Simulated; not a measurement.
Band offsets of ZnS less Si at a (110) junction, both in the zinc blende type on the lattice of Si strained by -2 %, plain interfaces, from a 7/7 superlattice relaxed at PBE. Every level ran on that geometry; hybrids on coarser meshes.

Levels used, each named beside its values: PBE (plane waves to 420 eV, PAW); r2SCAN (plane waves to 500 eV, PAW); HSE06 (plane waves to 420 eV, PAW); HSE06 with spin-orbit coupling (plane waves to 420 eV, PAW). Geometries and values that name no level are of the first. Values not marked SOC have no spin–orbit coupling; PBE gaps are too small against experiment. Its k-point mesh 6×5×1, Fermi–Dirac width 0.01 eV. HSE06 ran on meshes of its own (5×4×5, 5×3×1, 5×3×4); its edges and gaps are taken over the mesh and over extra points off it, mostly where PBE has its edges.

```json
[
 {"level": "PBE", "valence offset (eV)": "-1.41", "conduction offset (eV)": "+0.36", "alignment": "type I"},
 {"level": "r2SCAN", "valence offset (eV)": "-1.55", "conduction offset (eV)": "+0.60", "alignment": "type I"},
 {"level": "HSE06 edges, PBE line-up", "valence offset (eV)": "?", "conduction offset (eV)": "?", "alignment": "?"},
 {"level": "HSE06", "valence offset (eV)": "?", "conduction offset (eV)": "?", "alignment": "–"},
 {"level": "HSE06+SOC", "valence offset (eV)": "?", "conduction offset (eV)": "?", "alignment": "?"}
]
```

### Question
Fill in the missing entries.

### Answer

- HSE06 edges, PBE line-up, valence offset (eV): -1.79
- HSE06 edges, PBE line-up, conduction offset (eV): +0.63
- HSE06 edges, PBE line-up, alignment: type I
- HSE06, valence offset (eV): -1.79
- HSE06, conduction offset (eV): +0.63
- HSE06+SOC, valence offset (eV): -1.78
- HSE06+SOC, conduction offset (eV): +0.63
- HSE06+SOC, alignment: type I

Against the last row, PBE's valence offset differs by +0.37 eV and its conduction offset by -0.27 eV (PBE less that row).
